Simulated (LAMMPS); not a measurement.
One boundary with several potentials: a symmetric tilt boundary about [001] in C (diamond structure), boundary plane (410) of one grain on (4-10) of the other, Σ17.

Potentials compared:
- MEAM SiC.meam: classical force field (static), pair style meam, file SiC.meam (LAMMPS)
- SiCGe.tersoff-Si(D)-C: classical force field (static), pair style tersoff, file SiCGe.tersoff (SiCGe.tersoff-Si(D)-C) (LAMMPS); Tersoff, Phys Rev B, 39, 5566 (1989)
- SiC_1994.tersoff: classical force field (static), pair style tersoff, file SiC_1994.tersoff (LAMMPS); Tersoff, Phys Rev B, 49, 16349 (1994)

```json
[
 {"potential": "MEAM SiC.meam", "energy": "7.19 J/m²", "excess volume": "0.34 Å", "lattice constant": "3.567 Å"},
 {"potential": "SiCGe.tersoff-Si(D)-C", "energy": "5.30 J/m²", "excess volume": "0.24 Å", "lattice constant": "3.566 Å"},
 {"potential": "SiC_1994.tersoff", "energy": "5.31 J/m²", "excess volume": "0.09 Å", "lattice constant": "3.556 Å"}
]
```

Caution: the potential MEAM SiC.meam is made for SiC, not for the elements.

Caution (row MEAM SiC.meam): the lowest energy was reached by under three starts, so a lower structure may have been missed.
